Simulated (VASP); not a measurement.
## HfN: energy against volume

HfN (rock salt, Fm-3m, 11.653 Å³/atom and stress up to 0.09 GPa in the relaxed cell, cube axes along x, y and z) under an equal strain ε along all three axes. PBE in VASP (plane waves, PAW), 600 eV, 18×18×18 Γ-centred mesh, Methfessel-Paxton smearing 0.10 eV; ions are relaxed, or left where forces stay under 0.02 eV/Å, within the symmetry of each cell.

Here V stands for volume and E for E less E0.

```
volume (Å³/atom)  E less E0 (meV/atom)  pressure (GPa)
----------------  --------------------  --------------
10.968                           38.45           18.61
11.137                           21.37           13.45
11.307                            9.44            8.62
11.479                            2.39            4.12
11.653                            0.00           -0.09
11.829                            2.04           -4.01
12.006                            8.29           -7.66
12.186                           18.55          -11.06
12.367                           32.61          -14.21
12.734                               ?               ?
```

Q: Using the third-order Birch-Murnaghan form, a cubic in V^(-2/3), estimate the missing E at V = 12.734 from the other rows, showing the fit.

A: With u = V^(-2/3) - 0.195, the rows have u = 0.007573, 0.005519, 0.003504, 0.001516, -0.000445, -0.002380, -0.004278, -0.006161, -0.008008. Least squares gives E = 0.152 + 594.45·u + 585030·u² + 582530·u³. Residuals (row less fit): -0.008, 0.020, -0.003, -0.010, -0.003, -0.003, 0.020, -0.010, 0.001; standard error 0.015 (degrees of freedom: 5). Its minimum lies at u = -0.000508, so V0 = (0.194492)^(-3/2) = 11.66. There d²E/du² = 1168000 and d³E/du³ = 3495000, so B0 = (4/9) × 11.66^(-7/3) × 1168000 × 0.160218 = 270 GPa (the last factor turns the table's units into GPa). At the withheld row, u = -0.011618, so E = 0.152 + 594.45 × (-0.011618) + 585030 × (-0.011618)² + 582530 × (-0.011618)³ = 71.298 meV/atom. The calculation gives 71.40 meV/atom, 0.102 meV/atom above the prediction (0.1 % of the range of E in the table). The row lies outside the fitted rows, so this is an extrapolation. From the scatter of the fitted rows alone, a prediction at this place has a standard error of 0.059 meV/atom, so the miss is 1.7 times that.

In a metal these values are sensitive to mesh and smearing; energies are taken to zero smearing, stresses follow the free energy. Other structures, which can take over under pressure, weren't tried. The same form fitted to the pressure column gives B0' = 4.3. For HfN: the electron count is odd and the run is not spin-polarised, which forces a metal. Rows are the converged runs of the series near zero and its far end; series whose fitted rows scatter by over a few per cent of the range, as at a crossing or softening among them, aren't shown in this form.
